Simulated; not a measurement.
## Band gap of SiS2 (I-42d, No. 122, 6 atoms in the cell; start mp-7583; a measured phase of this formula has another space group) at several levels of theory

No measured value is used here.

```csv
level (code),value (eV),cell (Å³/atom)
LDA,2.63,20.72
PBEsol,2.92,21.71
G0W0@PBEsol,4.36 (indirect),21.73
G0W0@PBEsol+SOC,4.35,21.73
```

Computed values are for a static lattice.  LDA, PBEsol: the gap is read on the k mesh or supercell of the run alone and can be too large. LDA, PBEsol: the relaxation could not lower the start's symmetry, so the cell can be a saddle point above a distorted one. G0W0@PBEsol+SOC: spin–orbit coupling enters as the shift of the gap found with a semilocal functional. Values are at the level's own equilibrium cell; G0W0@PBEsol at the PBEsol cell; G0W0@PBEsol+SOC at the PBEsol cell. The program's density-functional and Hartree–Fock values are scalar-relativistic unless marked +SOC, with PAW data made under PBE.

A start named mp-… is a Materials Project structure, which need not be a measured phase.

The program is an electronic-structure code.
